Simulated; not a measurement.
# A computed series for MnO: magnetic orders

Take MnO in the rock salt structure (space group Fm-3m, No. 225; a = 4.472 Å; ferromagnetic) as the base.

Each order is relaxed in cell and atoms; arrows give the starting signs on the magnetic atoms, and q is in reciprocal vectors of the primitive cell.

The values are results of an electronic-structure code, PBEsol+U (U_eff on d states: Mn 3.90 eV), PAW, cutoff 420 eV, scalar-relativistic without spin-orbit coupling, not measurements.

Candidates:
(a) non-magnetic
(b) ↑↓ start, q = (0, 1/2, 1/2), 4 atoms
(c) ↑↓ start, q = (0, 0, 1/2), 4 atoms

Base values:

The volume per atom is 11.18 Å³.

**Question.** Order them by volume per atom, highest first.

**Answer.** (b) ↑↓ start, q = (0, 1/2, 1/2), 4 atoms (11.07 Å³), (c) ↑↓ start, q = (0, 0, 1/2), 4 atoms (10.99 Å³), (a) non-magnetic (8.56 Å³)

The magnetic state is the one reached from the starting moments; lower states were not searched for. Each relaxation kept the symmetry that its magnetic order leaves, so the antiparallel cells could distort from cubic: (b) ends in I4/mmm, (c) in R-3m. Stability was not tested.
